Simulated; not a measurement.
Results of PBEsol (plane waves, PAW) for cubic perovskite RbZnF₃.

Run with plane-wave cutoff 520 eV, 8×8×8 k mesh, Fermi–Dirac smearing 0.01 eV, scalar-relativistic PAW data made under PBE.

Cell (measured lattice):

```cif
data_F3RbZn
_chemical_formula_sum 'Rb1 Zn1 F3'
_space_group_name_H-M_alt 'Pm-3m'
_space_group_IT_number 221
_space_group_name_Hall '-P 4 2 3'
_cell_length_a 4.12200
_cell_length_b 4.12200
_cell_length_c 4.12200
_cell_angle_alpha 90.000
_cell_angle_beta 90.000
_cell_angle_gamma 90.000
loop_
_atom_site_label
_atom_site_type_symbol
_atom_site_symmetry_multiplicity
_atom_site_Wyckoff_symbol
_atom_site_fract_x
_atom_site_fract_y
_atom_site_fract_z
_atom_site_occupancy
Rb1 Rb 1 a 0.00000 0.00000 0.00000 1
Zn1 Zn 1 b 0.50000 0.50000 0.50000 1
F1 F 3 c 0.00000 0.50000 0.50000 1
```

Q: Estimate the band gap and smallest direct gap on the k points sampled that the calculation returns.

A: 
- band gap: 3.69 eV
- smallest direct gap on the k points sampled: 5.08 eV

Note: cell and atoms aren't relaxed at this level (pressure -0.9 GPa).

Spin–orbit coupling is not included.

Computed values are for the static lattice.

The program is a code for electronic structure.
